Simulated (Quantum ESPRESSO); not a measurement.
**Short convergence ladders for a (110) slab of LiHg (cut from a parent of space group no. 221; 6 atoms in the cell)**

```
CELL_PARAMETERS angstrom
      3.28482     0.00000     0.00000
      0.00000     4.64544     0.00000
      0.00000     0.00000    18.64538
ATOMIC_POSITIONS crystal
  Li 0.50000 0.50000 0.37543
  Hg 0.00000 0.00000 0.37543
  Li 0.50000 0.00000 0.50000
  Hg 0.00000 0.50000 0.50000
  Li 0.50000 0.50000 0.62457
  Hg 0.00000 0.00000 0.62457
```

Base method: LDA (PZ), GBRV 1.5 ultrasoft (LDA) pseudopotentials (plane waves; Quantum ESPRESSO 7.5).

Base settings: ecutwfc = 40 Ry; ecutrho = 200 Ry; occupations = smearing; smearing = gaussian; degauss = 0.0073499 Ry; mixing_mode = local-TF; potentials = {Li: li_lda_v1.4.uspp.F.UPF, Hg: hg_lda_v1.uspp.F.UPF}; K_POINTS = automatic 5 4 1 0 0 0; conv_thr = 1e-10 Ry; mixing_beta = 0.3.

The count of work is k-points × plane waves × bands × iterations; it is no time. Core times come from one kind of shared machine, to one figure; runs under 30 s give none.

**The vacuum**

The mesh stays at the base's, so the ladder's end is converged at best in this setting alone.

Only quantities that move along the ladder and can be compared are tabulated.

```csv
vacuum between outermost atoms (Å),free energy less the last step's (meV/atom),largest difference of a force vector from the last step's (eV/Å),count of work / last,core time / last (rough)
3.0,-212.51,0.473,0.16,–
5.0,-36.22,0.118,0.22,–
7.0,-3.87,0.010,0.26,0.3
10.0,-0.11,0.000,0.37,0.4
14.0,0.00,0.000,0.44,0.4
30.0,0.00,0.000,1.0,1
```

Smallest vacuum between outermost atoms (Å) that holds the forces within 0.005 eV/Å of the last step, with all finer ones: 10.0, at 0.37 of the last step's count of work and about 0.4 of the last step's time; the step before is off by 0.010 eV/Å.

Smallest vacuum between outermost atoms (Å) that holds the free energy within 5 meV/atom of the last step, with all finer ones: 7.0, at 0.26 of the last step's count of work and about 0.3 of the last step's time; the step before is off by 36 meV/atom.

**The k-point mesh**

Only quantities that move along the ladder and can be compared are tabulated.

```csv
K_POINTS,free energy less the last step's (meV/atom),largest difference of a force vector from the last step's (eV/Å),count of work / last,core time / last (rough)
automatic 2 2 1 0 0 0,185.77,0.137,0.026,0.06
automatic 4 3 1 0 0 0,-23.38,0.063,0.041,0.08
automatic 5 4 1 0 0 0,17.32,0.021,0.055,0.09
automatic 6 5 1 0 0 0,4.19,0.073,0.082,0.1
automatic 9 6 1 0 0 0,2.74,0.009,0.13,0.2
automatic 26 18 1 0 0 0,0.00,0.000,1.0,1
```

Coarsest K_POINTS that holds the free energy within 5 meV/atom: not settled: the last two steps still differ by 2.7 meV/atom, over half the tolerance, so the ladder does not show it.

Coarsest K_POINTS that holds the forces within 0.01 eV/Å: not settled: the last two steps still differ by 0.009 eV/Å, over half the tolerance, so the ladder does not show it.

**The plane-wave cutoff**

Moved along: ecutrho.

The mesh stays at the base's, so the ladder's end is converged at best in this setting alone.

Only quantities that move along the ladder and can be compared are tabulated.

| ecutwfc | free energy less the last step's (meV/atom) | count of work / last | core time / last (rough) |
|---|---|---|---|
| 20 Ry | 357.73 | 0.15 | – |
| 24 Ry | 79.17 | 0.20 | 0.2 |
| 28 Ry | 19.47 | 0.21 | 0.2 |
| 40 Ry | 4.72 | 0.35 | 0.3 |
| 48 Ry | 4.46 | 0.46 | 0.5 |
| 80 Ry | 0.00 | 1.0 | 1 |

Coarsest ecutwfc that holds the free energy within 2 meV/atom: not settled: the last two steps still differ by 4.5 meV/atom, over half the tolerance, so the ladder does not show it.

On the base run: the starting cell comes from a database of computed structures (which also holds hypothetical and non-ambient phases and stackings), without a prior relaxation at this level. The slab is cut from that crystal, and its faces are unrelaxed. Its lattice was rescaled by up to half a per cent. Without a gap this mesh is coarse (it stands for a supercell whose shortest in-plane vector is 16 Å).
